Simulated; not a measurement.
**A computed series for Ta: response to strain**

Take Ta in the bcc (W type) structure (space group Im-3m, No. 229; relaxed with 0.1 eV smearing) as the base.

```
CELL_PARAMETERS angstrom
     -1.66023     1.66023     1.66023
      1.66023    -1.66023     1.66023
      1.66023     1.66023    -1.66023
ATOMIC_POSITIONS crystal
  Ta 0.00000 0.00000 0.00000
```

Strains are applied to the cell and any free atomic positions relax.

Computed with PBE (PAW; 420 eV plane waves; no spin-orbit coupling).

Candidates:
(a) isotropic strain −0.50 %
(b) isotropic strain −1.00 %
(c) isotropic strain +2.00 %
(d) isotropic strain +2.50 %

Notes on the quantities. energy relative to the base: free energy F.

Question: Order them by energy relative to the base, lowest first.

Answer: (a) isotropic strain −0.50 % (+2.5 meV/atom), (b) isotropic strain −1.00 % (+10 meV/atom), (c) isotropic strain +2.00 % (+38 meV/atom), (d) isotropic strain +2.50 % (+58 meV/atom)

Stability against distortions was not tested. The final runs are not spin-polarised.
